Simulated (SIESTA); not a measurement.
Troubleshooting SIESTA: a failed run on Te3Pt2 (C2/m, 10 atoms in the cell). The aim is a self-consistent single point with DFT, GGA PBEsol, numerical atomic orbitals TZP, PseudoDojo PBEsol standard norm-conserving potentials (rewritten from UPF to PSML).

Cell that was meant: a = 4.0595 Å, b = 4.0595 Å, c = 17.7299 Å, α = 96.35°, β = 96.35°, γ = 59.97°.

Part of the input:

```

XC.functional                GGA
XC.authors                   PBEsol
PAO.BasisSize                DZVP
PAO.EnergyShift              0.01 Ry
MeshCutoff                   350 Ry
%block kgrid.MonkhorstPack
```

The program printed (abridged):

```
reinit: Reading from file input.fdf

reinit: System Name: Te3Pt2
reinit: System Label: siesta

size_name: Incorrect basis-size option specified, active options are:
  SZ or MINIMAL
  SZP, SZSP, SZ1P, SZP1
  DZ
  DZP, DZSP, DZP1, DZ1P or STANDARD
  DZDP, DZP2, DZ2P
  TZ
  TZP, TZSP, TZP1, TZ1P
  TZDP, TZP2, TZ2P
  TZTP, TZP3, TZ3P

Stopping Program from Node:    0
Stopping Program from Node:    0
```

Q: Read the log: what does the program object to, and what is the fix?

A: The fault is the value DZVP of PAO.BasisSize, which the program does not know. The key takes a closed list of words, and names differ between codes. To fix it, use one of the words that the key accepts, here TZP, the basis that was meant. The program stopped before any SCF iteration.

The sound input it was made from differs as follows (other fixes are possible):
```diff
-PAO.BasisSize                DZVP
+PAO.BasisSize                TZP
```

With that input, the run converged in 14 iterations: free energy E − TS -31282.1012 eV; Fermi level (on the code's own zero) -3.03 eV; pressure -4.40 GPa; largest force (vector length) 0.714 eV/Å (DFT, GGA PBEsol, numerical atomic orbitals TZP, PseudoDojo PBEsol standard norm-conserving potentials (rewritten from UPF to PSML)).

On the sound input: the starting cell comes from a database of computed structures (which also holds hypothetical and non-ambient phases and stackings), without a prior relaxation at this level. Spin polarisation is off. Values carry the incompleteness of an atom-centred basis. With a pressure of about -4 GPa the cell is away from its equilibrium volume at this level.
